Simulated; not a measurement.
**A computed series for ZnS: response to strain**

Take ZnS in the zinc blende structure (space group F-43m, No. 216) as the base.

```yaml
crystal:
  lattice:
    - [0.00000, 2.72172, 2.72172]
    - [2.72172, 0.00000, 2.72172]
    - [2.72172, 2.72172, 0.00000]
  atoms:
    - { symbol: S, position: [0.75000, 0.75000, 0.75000] }
    - { symbol: Zn, position: [0.00000, 0.00000, 0.00000] }
```

Cartesian axes are those of the cell as printed.

Strains are applied to the cell and any free atomic positions relax; under biaxial strain the out-of-plane vector relaxes too; under stress the whole cell relaxes.

The values are results of PBE (PAW; 420 eV plane waves; scalar-relativistic without spin-orbit coupling), not measurements.

```tsv
variant	volume per atom	band gap	space group
base	20.16 Å³	2.02 eV	F-43m (No. 216)
biaxial strain −1.25 %, plane normal [001], relaxed out of plane	…	…	I-4m2 (No. 119)
isotropic strain +1.88 %	21.32 Å³	…	F-43m (No. 216)
uniaxial strain ε_xx = −0.38 %	20.09 Å³	2.02 eV	I-4m2 (No. 119)
uniaxial strain ε_yy = +0.56 %	20.27 Å³	1.98 eV	I-4m2 (No. 119)
uniaxial stress, 1 GPa compression along z	…	1.98 eV	I-4m2 (No. 119)
```

Some entries are withheld; estimate them.


- biaxial strain −1.25 %, plane normal [001], relaxed out of plane, volume per atom: 19.94 Å³
- biaxial strain −1.25 %, plane normal [001], relaxed out of plane, band gap: 2.03 eV
- isotropic strain +1.88 %, band gap: 1.78 eV
- uniaxial stress, 1 GPa compression along z, volume per atom: 20.06 Å³

Stability under load was not tested beyond the relaxation.
